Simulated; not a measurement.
For SnO₂ (model structure, started from the polar ZrO2 type, but relaxed to the non-polar space group Pbcn, No. 60, 12 atoms in the cell), PBEsol (plane waves, PAW) gives:

```
Item                    Value
---------------  ------------
cohesive energy  5.17 eV/atom
band gap              1.25 eV
```

Question: What does r²SCAN+rVV10 (PAW) give for the same quantities?

Answer: 
- cohesive energy: 4.99 eV/atom (decreases by 0.18 eV/atom)
- band gap: 2.13 eV (goes up by 0.88 eV)

Changes are worked out from the printed values.

Unless a cell is named, each level is at its own relaxed cell (PBEsol 11.93, r²SCAN+rVV10 11.78 Å³/atom).

Levels without +SOC leave out spin–orbit coupling, which shifts energies and cells of such heavy elements.

Spin–orbit coupling is included only where a level's name says +SOC; with heavier elements it mostly lowers gaps and can invert bands. Density-functional gaps are differences of (generalised) Kohn–Sham levels.

The program's density-functional and Hartree–Fock values are scalar-relativistic unless marked +SOC, with PAW data made under PBE.

A model structure was made by putting elements into a prototype or built by hand; it is no filed structure, need not be a known phase, and can be a saddle point held by its symmetry.
